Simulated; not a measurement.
Here is the system:

```xyz
2
Lattice="0.0167 2.9343 2.9343 2.9343 0.0167 2.9343 2.9510 2.9510 0.0000" Properties=species:S:1:pos:R:3 pbc="T T T"
Ca     0.0000     0.0000     0.0000
Se     2.9510     2.9510     2.9343
```

No spin polarisation.

Calculations: PBEsol, scalar-relativistic without spin-orbit coupling. Settings: 10×10×10 k-points, 0.05 eV Fermi–Dirac smearing.

Task: What electron mass does the calculation give?

Result: 1.4 mₑ along k, 0.27 mₑ across (at X).

Task: Predict the smallest direct gap.

Result: 2.80 eV.

Task: Estimate the gap character.

Result: Indirect, Γ → X.

The cells carry an imposed strain or load. Masses are band curvatures over ±0.01 Å⁻¹ around the edge. Along k means along the line from Γ to the band edge. No phonon test of stability was made. The cell was made from CaSe in the rock salt structure (space group Fm-3m, No. 225) by this change: tensor shear ε_xy = +0.57 %.
